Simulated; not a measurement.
BeS: response to strain

Take BeS in the zinc blende structure (space group F-43m, No. 216) as the base.

```xyz
2
Lattice="0.0000 2.4190 2.4190 2.4190 0.0000 2.4190 2.4190 2.4190 0.0000" Properties=species:S:1:pos:R:3 pbc="T T T"
Be     0.0000     0.0000     0.0000
S      1.2095     1.2095     1.2095
```

Cartesian axes are those of the cell as printed.

Strains are applied to the cell along z, with all other cell strains held at zero (no lateral relaxation), and any free atomic positions relax.

The values are results of PBEsol (PAW; 420 eV plane waves; no SOC), not measurements.

| change | electron mass | gap character | band gap |
|---|---|---|---|
| base | 0.80 mₑ along k, 0.28 mₑ across (at X) | – | 2.91 eV |
| uniaxial strain ε_zz = −3.00 % | 0.75 mₑ along k, 0.28 mₑ across (at X) | indirect, Γ → M | 2.57 eV |
| uniaxial strain ε_zz = −2.50 % | 0.76 mₑ along k, 0.28 mₑ across (at X) | indirect, Γ → M | 2.63 eV |
| uniaxial strain ε_zz = −2.00 % | 0.76 mₑ along k, 0.28 mₑ across (at X) | indirect, Γ → M | 2.68 eV |
| uniaxial strain ε_zz = −1.50 % | 0.77 mₑ along k, 0.28 mₑ across (at X) | indirect, Γ → M | 2.74 eV |
| uniaxial strain ε_zz = −1.00 % | 0.78 mₑ along k, 0.28 mₑ across (at X) | indirect, Γ → M | 2.80 eV |
| uniaxial strain ε_zz = +0.50 % | 0.80 mₑ along k, 0.28 mₑ across (at X) | indirect, Γ → X | 2.90 eV |
| uniaxial strain ε_zz = +1.00 % | 0.79 mₑ along k, 0.28 mₑ across (at X) | indirect, Γ → X | 2.89 eV |
| uniaxial strain ε_zz = +1.50 % | 0.79 mₑ along k, 0.28 mₑ across (at X) | indirect, Γ → X | 2.88 eV |
| uniaxial strain ε_zz = +3.00 % | 0.79 mₑ along k, 0.29 mₑ across (at X) | indirect, Γ → X | 2.85 eV |

Effective masses come from finite differences of ±0.01 Å⁻¹. Along k means along the line from Γ to the band edge. Stability against distortions was not tested. Labels under gap character are those of the standard path for the cell's own space group. The X given with the masses is that of the cubic cell, which the strain splits into M (along z) and X (in the plane).
